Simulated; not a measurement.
# TiFe in the CsCl type structure (space group Pm-3m, No. 221; non-magnetic)

```
CELL_PARAMETERS angstrom
      2.91626     0.00000     0.00000
      0.00000     2.91626     0.00000
      0.00000     0.00000     2.91626
ATOMIC_POSITIONS crystal
  Ti 0.00000 0.00000 0.00000
  Fe 0.50000 0.50000 0.50000
```

The values are results of Kohn–Sham DFT with the PBEsol functional, run with PAW and 420 eV plane waves, no spin-orbit coupling, not measurements. k-mesh 16×16×16 (Γ-centred); smearing 0.05 eV (Fermi–Dirac).

| Quantity | Value |
|---|---|
| Volume per atom | 12.40 Å³ |
| Density | 6.94 g/cm³ |
| Band gap | zero |
| Total energy | -3461.849 eV/atom (σ→0; compares only within this code and set-up) |

No phonon test of stability was made. Starting moments died away, wholly or in part, for the base; another magnetic solution may exist. The final runs are not spin-polarised.
